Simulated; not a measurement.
The starting structures come from a database of crystals and need not be the phases stable at ambient conditions.

Crystal: YN (P6_3/mmc, not sure to be the ambient phase, 4 atoms a cell, 17.4 Å³ an atom, -2 GPa at this level); planes in its conventional cell.

All values below come from r2SCAN (plane waves, PAW).

No gap correction and no spin-orbit coupling; mid-gap values are interpolated between computed energies.

| plane | area of the cell (Å²) | mid-gap κ (1/Å) | largest κ in the gap (1/Å) |
|---|---|---|---|
| (001) | 14.1 | 0.14 | 0.14 |
| (100) | 19.9 | ? | ? |

Question: The slowest decay depends on the direction. Supply the withheld values.

Answer: 
- (100), mid-gap κ (1/Å): 0.27
- (100), largest κ in the gap (1/Å): 0.29
